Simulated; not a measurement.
Cell and atoms of amorphous Si$_{40}$Ge$_{8}$: The frame is taken from the quench, at a set temperature of 300 K (mean kinetic temperature of the stretch 301 K), run with the CHGNet potential and a short-range wall. The volume is set by the preparation, not predicted. It is a model cell: composition and starting density were chosen by hand, and all elements were melted together. The stretch lasted under a few ps.

```
CELL_PARAMETERS angstrom
     10.11481     0.00000     0.00000
      0.00000    10.11481     0.00000
      0.00000     0.00000    10.11481
ATOMIC_POSITIONS crystal
  Si 0.51977 0.37905 0.90961
  Si 0.72094 0.46016 0.21438
  Si 0.81674 0.94991 0.91265
  Si 0.78399 0.48875 0.65085
  Si 0.54749 0.04279 0.62165
  Si 0.03171 0.21066 0.57105
  Si 0.58355 0.39682 0.53976
  Si 0.62671 0.18752 0.46118
  Si 0.26382 0.81273 0.01453
  Si 0.83196 0.30489 0.52135
  Si 0.29658 0.03458 0.06805
  Si 0.69519 0.52460 0.86168
  Si 0.77628 0.95330 0.13431
  Si 0.78644 0.17560 0.14126
  Si 0.87454 0.32173 0.30507
  Si 0.18526 0.72591 0.39079
  Si 0.16912 0.36919 0.46855
  Si 0.25486 0.11357 0.86015
  Si 0.56135 0.31717 0.12209
  Si 0.84965 0.59135 0.08112
  Si 0.44123 0.53601 0.17730
  Si 0.90777 0.77745 0.22598
  Si 0.57044 0.73713 0.83910
  Si 0.12019 0.72758 0.17548
  Si 0.48471 0.74312 0.06380
  Si 0.12186 0.03028 0.45513
  Si 0.22075 0.85564 0.78367
  Si 0.37940 0.68994 0.72274
  Si 0.69408 0.88923 0.72314
  Si 0.98154 0.83223 0.43295
  Si 0.10103 0.47415 0.87191
  Si 0.56377 0.91096 0.20256
  Si 0.32535 0.48288 0.79767
  Si 0.31078 0.97926 0.59378
  Si 0.46574 0.17669 0.80462
  Si 0.36908 0.78485 0.50941
  Si 0.06900 0.51267 0.09355
  Si 0.06449 0.24519 0.81378
  Si 0.09977 0.34168 0.24613
  Si 0.58652 0.56553 0.36537
  Ge 0.44730 0.13993 0.25166
  Ge 0.36666 0.33974 0.60654
  Ge 0.83257 0.73618 0.59936
  Ge 0.58662 0.78750 0.41338
  Ge 0.83727 0.19733 0.88279
  Ge 0.02423 0.68002 0.78466
  Ge 0.12029 0.58638 0.56923
  Ge 0.17832 0.12123 0.24540
```

These are PBE, scalar-relativistic without spin-orbit coupling (plane waves to 420 eV, PAW) values and carry that method's errors. Sampling: one k-point at (1/4, 1/4, 1/4); Fermi-Dirac width 0.05 eV; no spin polarisation.

**Question.** What static pressure (without the ions' kinetic part) does the frame have on this sampling and cutoff?

**Answer.** 0.97 GPa

**Question.** Give the DFT forces beside those of the CHGNet potential, and the mean absolute difference of the components.

**Answer.** 
| atom | Fx | Fy | Fz | Fx CHGNet | Fy CHGNet | Fz CHGNet |
|---|---|---|---|---|---|---|
| Si1 | -0.51 | 0.04 | -0.77 | -0.31 | 0.08 | -0.60 |
| Si2 | -0.24 | 0.71 | -0.01 | -0.21 | 0.24 | -0.06 |
| Si3 | 0.34 | 0.86 | -0.97 | 0.36 | 0.61 | -0.89 |
| Si4 | -0.62 | 0.75 | -0.33 | -0.37 | 0.45 | -0.06 |
| Si5 | -0.09 | 0.10 | 0.61 | -0.23 | 0.14 | 0.52 |
| Si6 | 0.78 | 0.07 | 1.32 | 0.46 | 0.11 | 0.76 |
| Si7 | -0.26 | 1.57 | -0.43 | 0.14 | 1.15 | -0.33 |
| Si8 | 0.48 | -0.32 | -0.50 | 0.18 | -0.29 | -0.31 |
| Si9 | 0.49 | 0.33 | 0.22 | 0.31 | 0.15 | 0.13 |
| Si10 | -0.32 | -1.27 | 0.80 | -0.52 | -0.61 | 0.58 |
| Si11 | 0.22 | -0.13 | 0.07 | 0.03 | -0.06 | 0.06 |
| Si12 | 0.24 | 0.93 | 0.42 | 0.12 | 0.49 | 0.43 |
| Si13 | 0.35 | -1.05 | 0.36 | 0.32 | -0.86 | 0.36 |
| Si14 | -0.06 | 1.37 | -0.54 | -0.07 | 1.26 | -0.38 |
| Si15 | 0.33 | -0.47 | -0.88 | 0.43 | -0.39 | -0.93 |
| Si16 | 0.09 | -0.14 | 0.29 | -0.17 | -0.22 | 0.35 |
| Si17 | -0.21 | 0.40 | 0.16 | -0.01 | 0.20 | 0.30 |
| Si18 | -0.70 | 0.12 | -0.14 | -0.62 | -0.27 | -0.24 |
| Si19 | 0.06 | -0.91 | 0.43 | 0.03 | -0.29 | 0.38 |
| Si20 | -0.74 | -0.09 | -0.61 | -0.23 | 0.03 | -0.57 |
| Si21 | 0.38 | -0.16 | 0.30 | 0.38 | -0.14 | 0.22 |
| Si22 | -1.12 | 0.71 | -1.24 | -1.06 | 0.42 | -0.59 |
| Si23 | 0.40 | -1.15 | 0.22 | 0.15 | -0.74 | 0.65 |
| Si24 | 0.72 | -0.52 | -1.25 | 0.63 | -0.27 | -1.03 |
| Si25 | -0.23 | -0.32 | -0.41 | -0.31 | -0.11 | -0.44 |
| Si26 | -0.69 | -0.25 | 0.79 | -0.19 | -0.17 | 0.38 |
| Si27 | -0.54 | -0.59 | 0.59 | -0.27 | 0.02 | 0.28 |
| Si28 | -0.03 | 0.16 | 0.13 | -0.02 | 0.35 | -0.13 |
| Si29 | 0.11 | 0.06 | 0.40 | 0.10 | 0.08 | 0.32 |
| Si30 | 0.29 | 0.53 | 0.97 | 0.18 | 0.36 | 0.58 |
| Si31 | 1.01 | -0.94 | -0.26 | 0.43 | -0.54 | -0.22 |
| Si32 | -0.57 | 0.03 | 0.57 | -0.43 | 0.13 | 0.31 |
| Si33 | -0.01 | -0.25 | 0.56 | 0.14 | -0.33 | 0.36 |
| Si34 | -0.49 | 0.94 | 0.40 | -0.16 | 0.59 | 0.29 |
| Si35 | 0.17 | 0.25 | -1.27 | 0.29 | 0.27 | -0.60 |
| Si36 | 0.89 | -1.35 | -0.54 | 0.63 | -0.63 | -0.21 |
| Si37 | 0.30 | -0.05 | 0.24 | 0.05 | -0.12 | 0.16 |
| Si38 | -0.30 | -0.02 | -0.73 | -0.12 | -0.06 | -0.31 |
| Si39 | 0.05 | 0.64 | 0.61 | 0.02 | 0.34 | 0.21 |
| Si40 | -0.68 | -1.00 | 0.17 | -0.42 | -1.03 | 0.01 |
| Ge41 | 0.48 | -0.10 | 0.03 | 0.50 | -0.19 | 0.15 |
| Ge42 | -0.10 | -0.08 | 0.73 | -0.07 | -0.16 | 0.21 |
| Ge43 | -0.20 | -0.45 | -0.03 | 0.27 | -0.21 | 0.02 |
| Ge44 | 0.38 | 1.10 | 0.34 | 0.13 | 0.62 | 0.02 |
| Ge45 | 0.12 | -0.50 | 0.64 | 0.05 | -0.32 | 0.64 |
| Ge46 | -0.17 | 1.30 | -0.93 | -0.10 | 0.43 | -0.47 |
| Ge47 | 0.09 | -0.73 | -0.29 | -0.28 | -0.43 | -0.20 |
| Ge48 | 0.07 | -0.17 | -0.18 | -0.15 | -0.11 | -0.14 |
(forces in eV/Å)
Mean absolute difference 0.206 eV/Å against an r.m.s. DFT component of 0.60 eV/Å.
